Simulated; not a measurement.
**PBE against PBEsol: ZnSe**

Start from ZnSe in the zinc blende structure (space group F-43m, No. 216; a = 5.733 Å).

(Cell as relaxed with PBE.)

Levels (PAW): PBE (420 eV, no spin-orbit coupling); PBEsol (420 eV, without spin-orbit coupling).

Each level relaxes its own structure.

```json
[
 {"quantity": "volume per atom", "PBE": "23.55 Å³", "PBEsol": "[?]"},
 {"quantity": "lattice parameter a", "PBE": "573.3 pm", "PBEsol": "[?]"},
 {"quantity": "band gap", "PBE": "1.15 eV", "PBEsol": "[?]"},
 {"quantity": "gap character", "PBE": "direct at Γ", "PBEsol": "[?]"},
 {"quantity": "electron mass", "PBE": "0.090 mₑ", "PBEsol": "[?]"},
 {"quantity": "hole mass (degenerate bands, along [100])", "PBE": "0.094, 0.63, 0.63 mₑ", "PBEsol": "[?]"}
]
```

### Question
Given the PBE results, estimate those of PBEsol.

### Answer

- volume per atom, PBEsol: 22.35 Å³
- lattice parameter a, PBEsol: 563.4 pm
- band gap, PBEsol: 1.24 eV
- gap character, PBEsol: direct at Γ
- electron mass, PBEsol: 0.091 mₑ
- hole mass (degenerate bands, along [100]), PBEsol: 0.096, 0.58, 0.58 mₑ

PBE's volume per atom lies 1.205 Å³ above PBEsol's (5.4 %); PBE's lattice parameter a lies 9.9 pm above PBEsol's (1.8 %); PBE's band gap lies 0.09 eV below PBEsol's; the two agree on the gap character. Neither level is exact; PBEsol is the comparison here, not a measurement.

Effective masses come from finite differences of ±0.01 Å⁻¹. No phonon test of stability was made.
